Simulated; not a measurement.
**A self-consistent single point of PbTe (I4mm, 2 atoms in the cell) with the unnamed code**

Method of the run: PBE (plane waves, PAW; the unnamed code).

This input was run:

Unnamed-code input:
```yaml
# PbTe
crystal:
  lattice:
    - [0.000000, 3.220310, 3.220310]
    - [3.220310, 0.000000, 3.220310]
    - [3.220310, 3.220310, 0.000000]
  atoms:
    - { symbol: Te, position: [0.507763, 0.507763, 0.492237] }
    - { symbol: Pb, position: [0.000000, 0.000000, 0.000000] }
basis:
  ecutwfc: 420.0 eV
kpoints:
  mp_grid: { grid: [7, 7, 7] }
hamiltonian:
  xc: pbe
  pseudopotentials: { kind: paw }
scf:
  occupations: { method: fermi_dirac, width: 0.05 eV }
output:
  forces: true
  eigenvalues: true
  stress: true
```

The program printed (abridged):

```
WARN dft: RAYON_NUM_THREADS=1 ignored (pool sized by the plan → 1); use --threads N
Pseudopotentials: kind: paw
Pseudopotential: Te, paw, valence charge 16
Pseudopotential: Pb, paw, valence charge 14
Crystal: 2 atoms, lattice volume = 66.792 Å³
Basis set: ecut = 420 eV, 1291 PW (Γ), exchange–correlation on 64×64×64 points (8 copies of the dense FFT grid, shifted against one another)
Bands: 19, of which v1, the nominal top of the filled ones, is band 15 counted from 1 (14 counted from 0)
Symmetry: 8 space group operations
Space group: I4mm (ITA 107), of the structure as read, at distance tolerance 4.1e-5 Å
k-points: 40 of 343 (time reversal used)
Initial density: superposition of atomic densities (neutral atoms: chi_scale 0, normalization atom), corrected by the library's trained network
Initial wavefunctions: pseudopotential atomic-orbital guess
Eigensolver: davidson
Functional: x = pbe(κ = 0.804, μ = 0.2195149727645171), c = pbe(β = 0.06672455060314922)
SCF iter   1: F=—  HF=-18887.156839 eV  |F-HF|=—  |Δ(HF+E_count)|=         —  Δρ=5.48e-4  dr2=2.43e-4  ethr=1.77e-3  ⟨swp⟩=6.4  Hψ=3959  notcnv=0
all-band conjugate gradients solve this SCF's bands
preconditioner: auto → none
SCF iter   2: F=—  HF=-18887.154941 eV  |F-HF|=—  |Δ(HF+E_count)|=   1.90e-3  Δρ=3.79e-4  dr2=8.48e-5  ethr=8.09e-7  ⟨swp⟩=3.2  Hψ=2004  notcnv=0
SCF iter   3: F=—  HF=-18887.154938 eV  |F-HF|=—  |Δ(HF+E_count)|=   2.93e-6  Δρ=1.77e-4  dr2=1.33e-5  ethr=2.83e-7  ⟨swp⟩=2.0  Hψ=1091  notcnv=0
SCF iter   4: F=—  HF=-18887.154963 eV  |F-HF|=—  |Δ(HF+E_count)|=   2.50e-5  Δρ=6.03e-5  dr2=2.61e-6  ethr=4.45e-8  ⟨swp⟩=2.0  Hψ=1360  notcnv=0
SCF iter   5: F=—  HF=-18887.154962 eV  |F-HF|=—  |Δ(HF+E_count)|=   1.38e-6  Δρ=2.53e-5  dr2=4.87e-7  ethr=8.70e-9  ⟨swp⟩=2.0  Hψ=1360  notcnv=0
SCF iter   6: F=-18887.154962 eV  HF=-18887.154962 eV  |F-HF|=3.78e-8  |Δ(HF+E_count)|=   3.72e-9  Δρ=6.79e-6  dr2=3.40e-8  ethr=3.33e-10  ⟨swp⟩=4.6  Hψ=4028  notcnv=0
SCF 1 converged in 6 iterations: F = -18887.154962 eV  dr2 = 3.40e-8
SCF converged after 6 iterations
Free energy (F): -18887.154962 eV
Harris-Foulkes:  -18887.154962 eV  (|F-HF|=3.78e-8)
Internal energy: -18887.154959 eV  (E = F + TS)
E sigma→0 (E₀):  -18887.154961 eV
Entropy (-TS):   -0.000003 eV (-0.001 meV/atom)
Fermi energy:    9.261896 eV
--- Per-component energies (eV) ---
  E_band       = -312.721355
  E_kinetic    = 468.684048
  E_local      = -2370.963803  (includes V_loc(G=0)·N_el)
  E_nonlocal   = 39.833253
  E_hartree    = 1249.715436
  E_xc         = -345.702276
  E_vxc        = -237.303709  (∫ρ·V_xc dr)
  E_paw        = -15066.584909  (= ΣΔE_a)
  E_vpaw       = -712.391206  (= ΣTr[D̂ρ^β])
  E_aug_tail   = -0.000155  (compensation charges beyond the density's cutoff)
  E_ewald      = -2862.136553
  E_smearing   = -0.000003  (= −TS)
  E_closure    = -0.000000  (closes the sum)
  Σ components = -18887.154962   (vs F -18887.154962, Δ=0.00e0)
--- Forces (eV/Å), atoms counted from 1 ---
  atom   1  Te     0.00000000     0.00000000    -0.03627668
  atom   2  Pb     0.00000000     0.00000000     0.03625204
  max |Σ_I F_I| component: 2.46e-5 eV/Å
--- Stress (GPa, compression-positive) ---
        2.597114       0.000000       0.000000
        0.000000       2.597114       0.000000
        0.000000       0.000000       2.697632
  P = ⅓ Tr σ = 2.6306 GPa (26.306 kbar)
  The stress holds the Pulay correction. Without it, at fixed plane waves, as pw.x and ABINIT print it: P = 2.6079 GPa
--- Band table (eV; the first three rows and the last of 40) ---
  k-point 0: bands = ["-27.3426", "-27.3420", "-27.3367", "-27.3367", "-27.3363", "-7.8814", "-7.8814", "-7.8723", "-7.8719", "-7.8719", "-3.2474", "3.2999", "7.4667", "7.4728", "7.4728", "12.9357", "12.9357", "12.9547", "14.6564"]
  k-point 1: bands = ["-27.3425", "-27.3419", "-27.3367", "-27.3367", "-27.3363", "-7.8842", "-7.8842", "-7.8716", "-7.8692", "-7.8690", "-3.0708", "2.7237", "7.5202", "7.5253", "7.7925", "11.9856", "12.1938", "12.2103", "14.4859"]
  k-point 2: bands = ["-27.3425", "-27.3419", "-27.3365", "-27.3364", "-27.3361", "-7.8915", "-7.8914", "-7.8706", "-7.8616", "-7.8614", "-2.5714", "1.5246", "7.6803", "7.6869", "8.3190", "10.6762", "11.0258", "11.0380", "15.0456"]
  k-point 39: bands = ["-27.3428", "-27.3416", "-27.3365", "-27.3359", "-27.3359", "-7.9422", "-7.8792", "-7.8739", "-7.8477", "-7.8463", "-1.4813", "1.2645", "4.4151", "6.1680", "6.2761", "12.5037", "13.6564", "13.8493", "15.3410"]
```

The run converged in 6 iterations.

The starting cell has typed, rounded lattice constants, without a prior relaxation at this level. Its lattice was rescaled by up to half a per cent. One atom was moved a little off its site on purpose. Spin-orbit coupling is off. The unnamed code's pressure includes its estimate of the finite-basis (Pulay) stress.
